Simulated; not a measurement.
The program is run on Ti₂Cd (I4/mmm, 3 atoms in the cell), and the run fails. The aim is a self-consistent single point with DFT, LDA (PW92), plane waves, default PAW files made with PBE.

Cell that was meant: a = 7.0092 Å, b = 7.0092 Å, c = 7.0092 Å, α = 156.41°, β = 156.41°, γ = 33.60°.

Part of the input:

Input:
```yaml
kpoints:
  mp_grid:
    grid: [17, 17, 17]
    shift: [1, 1, 1]
hamiltonian:
  xc: lda
  pseudopotentials:
```

Log, with long lists cut:

```
Error: invalid value for `kpoints.mp_grid.shift`: each number counts steps of the mesh from Γ, half a step is 0.5 and a whole step moves no point: type 0.5 for a flag of 1, and leave whole steps out of any other number: each must be finite and in (-1, 1); got [1, 1, 1]
```

**Question.** From the messages shown, name the fault and mend the input.

**Answer.** The fault is a mesh shift typed as a flag of 1. The shift is counted in steps of the mesh here, so half a step is 0.5; the flag 1 belongs to another code's convention. To fix it, type 0.5 for half a step, or no shift. The program stopped before any SCF iteration.

The sound input it was made from differs as follows (other fixes are possible):
```diff
-    shift: [1, 1, 1]
```

With that input, the run converged in 7 iterations: free energy E − TS (on the zero of these files) -13018.7395 eV; Fermi level (on the code's own zero) 13.75 eV; pressure -8.17 GPa; largest force (vector length) 0.273 eV/Å (DFT, LDA (PW92), plane waves, default PAW files made with PBE).

On the sound input: the starting cell comes from a database of published, mostly measured structures (it also holds non-ambient and calculated ones), without a prior relaxation at this level. Spin polarisation is off. With a pressure of about -8 GPa the cell is away from its equilibrium volume at this level. The program's pressure includes its estimate of the finite-basis (Pulay) stress.
